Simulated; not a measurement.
Starting structure for the (0001) surface of beta Si3N4 in its 1x1 cell (cut with top plane 4 N + 3 Si, bottom plane 4 N + 3 Si).

```yaml
crystal:
  lattice:
    - [7.66371, 0.00000, 0.00000]
    - [-3.83185, 6.63697, 0.00000]
    - [0.00000, 0.00000, 26.50000]
  atoms:
    - { symbol: N, position: [0.03082, 0.70083, 0.36195] }
    - { symbol: N, position: [0.29917, 0.32999, 0.36195] }
    - { symbol: N, position: [0.67001, 0.96918, 0.36195] }
    - { symbol: N, position: [0.66667, 0.33333, 0.36195] }
    - { symbol: Si, position: [0.40610, 0.17500, 0.36195] }
    - { symbol: Si, position: [0.76890, 0.59390, 0.36195] }
    - { symbol: Si, position: [0.82500, 0.23110, 0.36195] }
    - { symbol: N, position: [0.33333, 0.66667, 0.41717] }
    - { symbol: N, position: [0.32999, 0.03082, 0.41717] }
    - { symbol: N, position: [0.70083, 0.67001, 0.41717] }
    - { symbol: N, position: [0.96918, 0.29917, 0.41717] }
    - { symbol: Si, position: [0.17500, 0.76890, 0.41717] }
    - { symbol: Si, position: [0.23110, 0.40610, 0.41717] }
    - { symbol: Si, position: [0.59390, 0.82500, 0.41717] }
    - { symbol: N, position: [0.03082, 0.70083, 0.47239] }
    - { symbol: N, position: [0.29917, 0.32999, 0.47239] }
    - { symbol: N, position: [0.67001, 0.96918, 0.47239] }
    - { symbol: N, position: [0.66667, 0.33333, 0.47239] }
    - { symbol: Si, position: [0.40610, 0.17500, 0.47239] }
    - { symbol: Si, position: [0.76890, 0.59390, 0.47239] }
    - { symbol: Si, position: [0.82500, 0.23110, 0.47239] }
    - { symbol: N, position: [0.33333, 0.66667, 0.52761] }
    - { symbol: N, position: [0.32999, 0.03082, 0.52761] }
    - { symbol: N, position: [0.70083, 0.67001, 0.52761] }
    - { symbol: N, position: [0.96918, 0.29917, 0.52761] }
    - { symbol: Si, position: [0.17500, 0.76890, 0.52761] }
    - { symbol: Si, position: [0.23110, 0.40610, 0.52761] }
    - { symbol: Si, position: [0.59390, 0.82500, 0.52761] }
    - { symbol: N, position: [0.03082, 0.70083, 0.58283] }
    - { symbol: N, position: [0.29917, 0.32999, 0.58283] }
    - { symbol: N, position: [0.67001, 0.96918, 0.58283] }
    - { symbol: N, position: [0.66667, 0.33333, 0.58283] }
    - { symbol: Si, position: [0.40610, 0.17500, 0.58283] }
    - { symbol: Si, position: [0.76890, 0.59390, 0.58283] }
    - { symbol: Si, position: [0.82500, 0.23110, 0.58283] }
    - { symbol: N, position: [0.33333, 0.66667, 0.63805] }
    - { symbol: N, position: [0.32999, 0.03082, 0.63805] }
    - { symbol: N, position: [0.70083, 0.67001, 0.63805] }
    - { symbol: N, position: [0.96918, 0.29917, 0.63805] }
    - { symbol: Si, position: [0.17500, 0.76890, 0.63805] }
    - { symbol: Si, position: [0.23110, 0.40610, 0.63805] }
    - { symbol: Si, position: [0.59390, 0.82500, 0.63805] }
```

All values below come from PBE (plane waves to 420 eV, PAW).

Slab: 42 atoms, N24Si18, 7.3 Å thick at the start (thin: gaps and levels are the slab's own); k 3x3x1, smearing 0.025 eV, dipole-corrected; all atoms relaxed; symmetry of the start imposed; no spin, no spin-orbit, no U.

**Question.** Which atoms move most when this structure relaxes, how far, and what energy is gained?

**Answer.** the energy falls by 4.76 eV. Moves over a fifth of the largest (Å, atoms counted from 1):

```tsv
atom	Δx	Δy	Δz
Si5	-0.09	0.25	0.23
Si6	0.26	-0.04	0.23
Si7	-0.17	-0.20	0.23
Si40	0.17	0.20	-0.23
Si41	-0.26	0.04	-0.23
Si42	0.09	-0.25	-0.23
N4	0.00	0.00	-0.26
N36	0.00	0.00	0.26
Si12	0.02	0.03	-0.11
Si13	-0.04	0.00	-0.11
Si14	0.02	-0.03	-0.11
Si33	-0.02	0.03	0.11
Si34	0.04	0.00	0.11
Si35	-0.02	-0.03	0.11
N9	0.08	0.04	0.02
N10	0.00	-0.09	0.02
N11	-0.08	0.04	0.02
N29	0.08	-0.04	-0.02
N30	0.00	0.09	-0.02
N31	-0.08	-0.04	-0.02
N1	0.04	0.04	-0.05
N2	-0.05	0.02	-0.05
N3	0.01	-0.05	-0.05
N37	-0.01	0.05	0.05
N38	0.05	-0.02	0.05
N39	-0.04	-0.04	0.05
```

Path of the relaxation:

```tsv
step	E − E_final (eV)	largest force component (eV/Å)
1	4.761	3.025
2	1.956	2.206
3	0.292	1.132
4	0.247	1.462
5	0.019	0.155
6	0.006	0.068
7	0.000	0.012
```
